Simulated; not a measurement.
Start from BaTiO₃ in the cubic perovskite structure (space group Pm-3m, No. 221; a = 4.019 Å). Axes: x, y, z lie along the cube axes.

Level of theory: plane-wave PAW DFT at the PBE level (unnamed code 420 eV), no spin-orbit coupling.

For the base:

- Pressure: 0.0 kbar
- Band gap: 1.78 eV

Perturbation: tensor shear ε_xy = +0.33 % (engineering shear γ = 0.0066); the atoms relax in the strained cell.

Task: How does this affect the pressure?

Result: The pressure (mean of the normal stresses, compression positive) stays essentially unchanged (0.0 kbar against 0.1 kbar).

Task: Estimate the effect on the band gap.

Result: The band gap shrinks by 0.017 eV (1.78 eV → 1.77 eV).

Whether these cells are dynamically stable was not tested. All final runs are without spin polarisation. Many cubic perovskites are stable only at high temperature; tilts and polar distortions were not tested. This is not the structure that BaTiO3 has at room temperature and ambient pressure.
